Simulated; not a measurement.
```yaml
crystal:
  lattice:
    - [17.50000, 0.00000, 0.00000]
    - [0.00000, 17.50000, 0.00000]
    - [0.00000, 0.00000, 4.84653]
  atoms:
    - { symbol: Mg, position: [0.31536, 0.52643, 0.00000] }
    - { symbol: Mg, position: [0.31835, 0.63119, 0.50000] }
    - { symbol: Mg, position: [0.40778, 0.36634, 0.00000] }
    - { symbol: Mg, position: [0.40550, 0.47175, 0.50000] }
    - { symbol: Mg, position: [0.40757, 0.68615, 0.00000] }
    - { symbol: Mg, position: [0.50000, 0.31656, 0.50000] }
    - { symbol: Mg, position: [0.50000, 0.52631, 0.00000] }
    - { symbol: Mg, position: [0.50000, 0.63543, 0.50000] }
    - { symbol: Mg, position: [0.59222, 0.36634, 0.00000] }
    - { symbol: Mg, position: [0.59450, 0.47175, 0.50000] }
    - { symbol: Mg, position: [0.59243, 0.68615, 0.00000] }
    - { symbol: Mg, position: [0.68464, 0.52643, 0.00000] }
    - { symbol: Mg, position: [0.68165, 0.63119, 0.50000] }
```

Method: PBE (plane waves to 420 eV, PAW). Mesh 1×1×12. No spin polarisation. It repeats along c; a and b span vacuum. A model structure. Symmetry and one short period hold its shape; lower forms weren't sought. Buckling under compression is shut out by symmetry and the short period.

Problem. Say what this body is, and give its properties.

Solution. Bare Mg wire along [0001], 13 atoms a period. An idealised model, cut from the bulk lattice.
```
Quantity                                                                                                            Result
--------------------------------------------------------------------  ----------------------------------------------------
largest distance between nuclei across the axis                                                                     6.67 Å
energy over the bulk Mg                                                                                      +479 meV/atom
PBE gap                                                                                               none (under 0.01 eV)
crossings of the Fermi level between Γ and the zone edge (49 points)  9, each for both spins (ideal conductance 9 × 2e²/h)
work function (PBE)                                                                                                3.58 eV
axial stiffness dF/dε                                                                                                55 nN
```
